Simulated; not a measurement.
## Cu vacancy + Co on the Cu site (V_Cu+Co_Cu) in fcc Cu

The numbers are results of PBE, PAW (plane waves to 420 eV), not measurements. Set-up: 32-site cell; 6×6×6 shifted k-points; start: the Cu site; Cu 2.57 Å away; no Hubbard U; energies good to tenths of an eV; the relaxation kept the symmetry of the starting site; relaxed from one start, so a lower configuration may exist.

Neighbours after relaxation, in Å: of the emptied site: Cu 2.53, Cu 2.53, Cu 2.53, Cu 2.53, Cu 2.54, Cu 2.54, Cu 2.54, Cu 2.54 (the shell may go on); of the Co atom: Cu 2.53, Cu 2.53, Cu 2.53, Cu 2.53, Cu 2.55, Cu 2.55, Cu 2.56, Cu 2.56 (the shell may go on).

Formation energies E_f are those of the neutral cell. Chemical conditions: host crystal and elements as references (Δμ(Cu) = 0.00 eV, Δμ(Co) = 0.00 eV; Co taken from its element, since no compound that bounds it was computed at this level; only phases computed here count, gases as isolated molecules at 0 K). Reference phases: Co: hcp Co, ferromagnetic, Cu: fcc Cu.

The name describes the start; the neighbours show where the atoms ended.

```json
[
 {"charge": "0†", "moment (μB)": "1.3", "largest move off a lattice site (Å)": "0.04", "E_f, host crystal and elements as references (eV)": "1.83"}
]
```

† A fractional moment is normal in a metal. Copper has no band gap, so the defect has no charge transition levels.

Starting moments that weren't kept: charge 0 began with 2 μB and ended with 1.3.

All states together cost roughly 2.6 core-hours.
